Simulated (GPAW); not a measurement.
GPAW 25.7.0, DFT, PBE, plane waves, PAW datasets of gpaw-data 1.0.1: NaMgF3 (from the phase in space group 221, mp-560399) (F3NaMg), 5 atoms. Basis and mesh were picked for this test and aren't claimed converged.

```
Item                                                                   Value
-------------------------------------------  -------------------------------
cell                                         3.95, 3.95, 3.95 Å; 90, 90, 90°
task                                                                     scf
mode.name                                                                 pw
mode.ecut                                                             500 eV
xc                                                                       PBE
k mesh                                                                 4×4×4
kpts.gamma                                                              true
occupations.name                                                 fermi-dirac
occupations.width                                                   0.001 eV
convergence.density (electrons an electron)                            1e-05
maxiter                                                                  150
parallel.kpt                                                               2
parallel.band                                                              1
parallel.domain                                                            1
parallel.sl_auto                                                       false
parallel.augment_grids                                                  true
eigensolver.name                                               dav (default)
eigensolver.niter                                                2 (default)
mixer.method                                              separate (default)
convergence.eigenstates (eV² an electron)                    4e-08 (default)
convergence.energy (eV an electron)                         0.0005 (default)
k-points after symmetry                                                   10
bands                                                                     27
electrons                                                                 38
plane waves                                                             1596
coarse grid                                                         21*21*21
symmetry operations                                                       48
```

Settings of this run: mixer.backend = pulay, mixer.beta = 0.1, mixer.nmaxold = 1, mixer.weight = 50; 2 ranks.

| iteration | energy (eV) | log10 change of eigenstates | log10 change of density |
|---|---|---|---|
| 2 | -24.607949 | -0.95 | -1.21 |
| 3 | -24.235001 | -1.40 | -1.29 |
| 4 | -24.041815 | -1.97 | -1.37 |
| 5 | -23.943081 | -2.37 | -1.43 |
| 6 | -23.893444 | -2.67 | -1.49 |
| 7 | -23.869187 | -2.94 | -1.53 |
| 8 | -23.857952 | -3.18 | -1.58 |
| 9 | -23.853341 | -3.44 | -1.63 |
| 10 | -23.852049 | -3.63 | -1.67 |
| 11 | -23.852372 | -3.81 | -1.72 |
| 12 | -23.853426 | -3.99 | -1.76 |
| 13 | -23.854759 | -4.13 | -1.81 |
| 14 | -23.856145 | -4.27 | -1.85 |
| 15 | -23.857471 | -4.39 | -1.90 |
| … | … | … | … |
| 44 | -23.866269 | -7.30 | -3.21 |
| 45 | -23.866278 | -7.39 | -3.25 |
| 46 | -23.866286 | -7.49 | -3.29 |
| 47 | -23.866293 | -7.58 | -3.34 |
| 48 | -23.866298 | -7.67 | -3.38 |
| 49 | -23.866302 | -7.77 | -3.43 |
| 50 | -23.866306 | -7.86 | -3.47 |
| 51 | -23.866309 | -7.95 | -3.52 |
| … | … | … | … |
| 78 | -23.866324 | -10.25 | -4.70 |
| 79 | -23.866324 | -10.33 | -4.75 |
| 80 | -23.866324 | -10.42 | -4.79 |
| 81 | -23.866324 | -10.50 | -4.83 |
| 82 | -23.866324 | -10.58 | -4.88 |
| 83 | -23.866324 | -10.67 | -4.92 |
| 84 | -23.866324 | -10.75 | -4.96 |
| 85 | -23.866324 | -10.84 | -5.01 |

It converged after 85 SCF iterations.

**Question.** Which change of one setting makes this cycle converge in far fewer steps?

**Answer.** One answer among several that fit: mixer.nmaxold = 10 (13 SCF iterations) or mixer.nmaxold = 5 (14 SCF iterations), all else kept. With more settings changed, the fewest of all runs of this system: mixer.beta = 0.6, mixer.nmaxold = 8, mixer.weight = 1 (9). The first change moves the result by: energy under 0.001 meV/atom. Counts are of single runs.
